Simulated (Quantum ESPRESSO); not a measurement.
The steps of a band-structure calculation for YMg6Bi (Amm2, 8 atoms in the cell) with Quantum ESPRESSO.

Computed with PBEsol, PseudoDojo standard norm-conserving (PBESOL) pseudopotentials (plane waves; Quantum ESPRESSO).

Step 1 (scf):

```fortran
&CONTROL
 calculation = 'scf',
 prefix = 'ymg6bi',
 outdir = './tmp/',
 pseudo_dir = './',
 tprnfor = .true.,
 tstress = .true.,
/
&SYSTEM
 ibrav = 0,
 nat = 8,
 ntyp = 3,
 ecutwfc = 85,
 occupations = 'smearing',
 smearing = 'marzari-vanderbilt',
 degauss = 0.0073499,
/
&ELECTRONS
 conv_thr = 1.0e-11,
/
ATOMIC_SPECIES
Y     88.9058  Y.upf
Mg    24.3050  Mg.upf
Bi   208.9804  Bi.upf
CELL_PARAMETERS {angstrom}
   5.4266130000     0.0000000000     0.0000000000
   0.0000000000     3.1800030000     5.8652840000
   0.0000000000    -3.1800030000     5.8652840000
ATOMIC_POSITIONS {angstrom}
Y     2.7133065000    0.0000000000    1.9967772850
Mg    2.7133065000    1.5771542879    4.8998582536
Mg    2.7133065000   -1.5771542879    4.8998582536
Mg    0.0000000000    1.6067919158    6.7667781508
Mg    0.0000000000   -1.6067919158    6.7667781508
Mg    0.0000000000    0.0000000000    3.9387728174
Mg    0.0000000000    0.0000000000    9.8311544294
Bi    2.7133065000    0.0000000000    7.8221773538
K_POINTS {automatic}
1 1 1  0 0 0
```

Step 2 (bands):

```fortran
&CONTROL
 calculation = 'bands',
 prefix = 'ymg6bi',
 outdir = './tmp/',
 pseudo_dir = './',
 verbosity = 'high',
/
&SYSTEM
 ibrav = 0,
 nat = 8,
 ntyp = 3,
 ecutwfc = 85,
 occupations = 'smearing',
 smearing = 'marzari-vanderbilt',
 degauss = 0.0073499,
 nbnd = 53,
/
&ELECTRONS
 conv_thr = 1.0e-11,
 startingwfc = 'random',
 diago_thr_init = 1.0d-6,
/
ATOMIC_SPECIES
Y     88.9058  Y.upf
Mg    24.3050  Mg.upf
Bi   208.9804  Bi.upf
CELL_PARAMETERS {angstrom}
   5.4266130000     0.0000000000     0.0000000000
   0.0000000000     3.1800030000     5.8652840000
   0.0000000000    -3.1800030000     5.8652840000
ATOMIC_POSITIONS {angstrom}
Y     2.7133065000    0.0000000000    1.9967772850
Mg    2.7133065000    1.5771542879    4.8998582536
Mg    2.7133065000   -1.5771542879    4.8998582536
Mg    0.0000000000    1.6067919158    6.7667781508
Mg    0.0000000000   -1.6067919158    6.7667781508
Mg    0.0000000000    0.0000000000    3.9387728174
Mg    0.0000000000    0.0000000000    9.8311544294
Bi    2.7133065000    0.0000000000    7.8221773538
K_POINTS {crystal_b}
14
  0.00000000   0.00000000   0.00000000   6  ! G
  0.00000000   0.32348809  -0.32348809   3  ! X
  0.00000000   0.00000000  -0.50000000   6  ! S
 -0.50000000   0.00000000  -0.50000000   3  ! R
 -0.50000000   0.32348809  -0.32348809   6  ! A
 -0.50000000   0.00000000   0.00000000   6  ! Z
  0.00000000   0.00000000   0.00000000   5  ! G
  0.00000000  -0.50000000  -0.50000000   3  ! Y
  0.00000000  -0.32348809  -0.67651191   6  ! X1
 -0.50000000  -0.32348809  -0.67651191   3  ! A1
 -0.50000000  -0.50000000  -0.50000000   6  ! T
  0.00000000  -0.50000000  -0.50000000   1  ! Y
 -0.50000000   0.00000000   0.00000000   5  ! Z
 -0.50000000  -0.50000000  -0.50000000   1  ! T
```

Step 3 (bands.x):

```fortran
&BANDS
 prefix = 'ymg6bi',
 outdir = './tmp/',
 filband = 'bands.dat',
 lsym = .false.,
/
```

Output of bands (abridged):

```
     Atomic positions and unit cell read from directory:
     ./tmp/ymg6bi.save/

     Message from routine setup:
     using ibrav=0 with symmetry is DISCOURAGED, use correct ibrav instead
     G-vector sticks info
     --------------------
     sticks:   dense  smooth     PW     G-vecs:    dense   smooth      PW
     Sum        3485    3485    961               144607   144607   20883

     bravais-lattice index     =            0
   [... lines left out ...]
     unit-cell volume          =    1366.0671 (a.u.)^3
   [... lines left out ...]

     Band Structure Calculation
     Davidson diagonalization with overlap

     ethr =  1.00E-06,  avg # of iterations = 27.0

     End of band structure calculation

          k = 0.0000 0.0000 0.0000 ( 18067 PWs)   bands (ev):

   -69.1146 -68.7156 -68.7146 -68.5146 -68.5135 -68.3240 -36.0715 -36.0686
   -36.0623 -35.7010 -35.6965 -35.6684 -35.6668 -35.6561 -35.6414 -35.4966
   -35.4892 -35.4849 -35.4833 -35.4582 -35.4464 -35.4453 -35.3277 -35.2862
   -35.2419 -15.8762 -15.8372 -15.7152 -15.7132 -15.6926 -15.6540 -15.4999
   -15.3671  -4.1779   1.6916   3.6143   4.1750   4.4734   4.8303   4.8705
     5.4601   6.1904   7.7216   7.7460   7.7953   8.0764   8.5922   8.7197
     9.1175   9.4415   9.6057   9.7843   9.9901

          k = 0.0000 0.0920 0.0000 ( 18075 PWs)   bands (ev):

   -69.1146 -68.7156 -68.7146 -68.5145 -68.5136 -68.3240 -36.0715 -36.0686
   -36.0623 -35.7009 -35.6966 -35.6684 -35.6669 -35.6557 -35.6418 -35.4963
   -35.4894 -35.4848 -35.4833 -35.4579 -35.4485 -35.4435 -35.3277 -35.2862
   -35.2419 -15.9046 -15.8382 -15.7162 -15.7132 -15.7060 -15.6116 -15.4988
   -15.3660  -4.1603   1.7003   3.4793   4.0443   4.4737   4.6777   4.9281
     5.8154   6.3016   7.4786   7.7140   7.8959   8.1321   8.2976   8.8140
     9.1065   9.1431   9.8924  10.0437  10.3551

   [... 58 blocks of this kind left out ...]
```

Output of bands.x (abridged):

```
     Reading xml data from directory:

     ./tmp/ymg6bi.save/

     G-vector sticks info
     --------------------
     sticks:   dense  smooth     PW     G-vecs:    dense   smooth      PW
     Sum        3485    3485    961               144607   144607   20883

     Reading collected, re-writing distributed wavefunctions
     high-symmetry point:  0.0000 0.0000 0.0000   x coordinate   0.0000
     high-symmetry point:  0.0000 0.5520 0.0000   x coordinate   0.5520
     high-symmetry point:  0.0000 0.4266-0.2313   x coordinate   0.8151
     high-symmetry point: -0.5000 0.4266-0.2313   x coordinate   1.3151
     high-symmetry point: -0.5000 0.5520 0.0000   x coordinate   1.5782
     high-symmetry point: -0.5000 0.0000 0.0000   x coordinate   2.1303
   [... 3 lines left out ...]
     high-symmetry point: -0.5000 0.3012-0.4626   x coordinate   3.8941
     high-symmetry point: -0.5000 0.0000-0.4626   x coordinate   4.1953
     high-symmetry point:  0.0000 0.0000-0.4626   x coordinate   4.6953
     high-symmetry point: -0.5000 0.0000 0.0000   x coordinate   4.6953
     high-symmetry point: -0.5000 0.0000-0.4626   x coordinate   5.1579

     Plottable bands (eV) written to file bands.dat.gnu
     Bands written to file bands.dat

   JOB DONE.
```

The starting cell comes from a database of computed structures (which also holds hypothetical and non-ambient phases and stackings), without a prior relaxation at this level. Its lattice was rescaled by a random factor within 2.5 % of one. Spin-orbit coupling is off. The self-consistent density was made with the Γ point alone, which is too coarse for a metal with a cell this small, so the bands show the steps and aren't converged values; a denser mesh is needed in step 1.
